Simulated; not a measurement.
Starting structure for a constructed model of the (110) surface of bcc Nb, a layer of Zn in place of the second plane (bottom of the slab: a bare face, its two planes held).

```xyz
6
Lattice="2.8673 0.0000 0.0000 -0.9558 2.7033 0.0000 0.0000 0.0000 27.5000" Properties=species:S:1:pos:R:3 pbc="T T T"
Nb     0.9558     1.3517     8.1491
Nb     0.0000     0.0000    10.4903
Nb     0.9558     1.3517    12.8314
Nb     0.0000     0.0000    15.1726
Zn     0.9558     1.3517    17.2617
Nb     0.0000     0.0000    19.3509
```

Calculation: PBE (plane waves to 420 eV, PAW).

Set-up: 6 atoms, 11.2 Å thick at the start; mesh 14x14x1; 0.1 eV smearing; dipole correction on; 2 atoms held, the rest relaxed; start symmetry kept, larger cells not searched; no spin, no spin-orbit, no U. Held atoms (counted from 1): 1, 2.

**Question.** Which atoms move most when this structure relaxes, how far, and what energy is gained?

**Answer.** the energy falls by 0.086 eV. It is one candidate, not shown to be the stable structure of the face. Moves over a fifth of the largest (Å, atoms counted from 1):

```
atom    Δx    Δy    Δz
----  ----  ----  ----
Nb6   0.00  0.00  0.25
Zn5   0.00  0.00  0.12
```

Path of the relaxation:

```
step  E − E_final (eV)  largest force component (eV/Å)
----  ----------------  ------------------------------
1                0.086                           0.743
2                0.011                           0.310
3                0.000                           0.041
4                0.000                           0.003
```
